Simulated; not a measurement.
**PbTiO3, alloy series**

The reference is PbTiO$_{3}$ in the cubic perovskite structure (space group Pm-3m, No. 221; a = 3.920 Å).

The other end (x = 1) is TiCO₃ in the cubic perovskite structure (space group Pm-3m, No. 221; antiferromagnetic (moments cancel)): 10.91 Å³/atom, gap zero; this end may not be an ambient phase.

C replaces a fraction x of Pb; each row is one arrangement (x, atoms in the cell, starting space group or random), fully relaxed.

Calculations: PBEsol (plane waves to 420 eV, PAW, scalar-relativistic without spin-orbit coupling), earlier PAW set.

| case | band gap | volume per atom |
|---|---|---|
| base | 1.58 eV | 12.04 Å³ |
| x(C) = 0.5, 10 atoms, P4/mmm (arrangement B) | 0.06 eV | 11.44 Å³ |
| x(C) = 0.5, 10 atoms, P4/mmm (arrangement A) | zero | 11.44 Å³ |
| x(C) = 0.5, 10 atoms, Fm-3m | zero | 11.49 Å³ |

Other magnetic orders, which the real material may have, were not ruled out. Each cell is one ordered arrangement of few atoms, which overstates ordering effects compared with a random alloy. With Pb present, leaving out spin-orbit coupling can change the band edges. Stability against distortions was not tested. Starting moments died away, wholly or in part, for Pb → C and x(C) = 0.5, 10 atoms, Fm-3m; another magnetic solution may exist. No Hubbard U is applied, and correlation can decide whether such a compound is a metal. Spin-polarised in the final run: TiCO3 and Ti2PbCO6; the other runs are not. Many cubic perovskites are stable only at high temperature; tilts and polar distortions were not tested. This is not the structure that PbTiO3 has at room temperature and ambient pressure. The zero or small gap of Ti2PbCO6 can change with the level of theory.

The program is a quantum-chemistry and plane-wave code.
